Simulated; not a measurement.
Start from InAs in the zinc blende structure (space group F-43m, No. 216; a = 6.186 Å).

The other end (x = 1) is AlAs in the zinc blende structure (space group F-43m, No. 216): 23.50 Å³/atom, gap 1.50 eV.

Level of theory: PBE/PAW, spin-orbit coupling left out.

One thing is altered: Al replaces 25.0 % of the In, ordered in a cell of 8 atoms (starting symmetry R3m) and fully relaxed.

Starting cell:

```xyz
8
Lattice="-3.0391 0.0000 -3.0391 -3.0391 3.0391 0.0000 6.0782 9.1174 -9.1174" Properties=species:S:1:pos:R:3 pbc="T T T"
As    -4.5587     4.5587    -4.5587
As     1.5196     4.5587    -4.5587
As     1.5196     7.5978    -7.5978
As     1.5196    10.6369   -10.6369
In     0.0000     0.0000     0.0000
In     0.0000     3.0391    -3.0391
Al     0.0000     6.0782    -6.0782
In     0.0000     9.1174    -9.1174
```

### Question
What happens to the mean first-shell distances?

### Answer
The mean first-shell distances comes out as In–As 2.656 Å (end compound 2.679 Å), Al–As 2.553 Å (end compound 2.480 Å).

### Question
Estimate the effect on the mixing energy.

### Answer
The mixing energy comes out as +0.02 eV/atom (to 0.01 eV only: unlike meshes or grids).

These are small ordered cells, not random alloys; other orderings at the same x differ. No phonon test of stability was made. All final runs are without spin polarisation. The zero or small gap of AlIn3As4 and InAs can change with the level of theory.
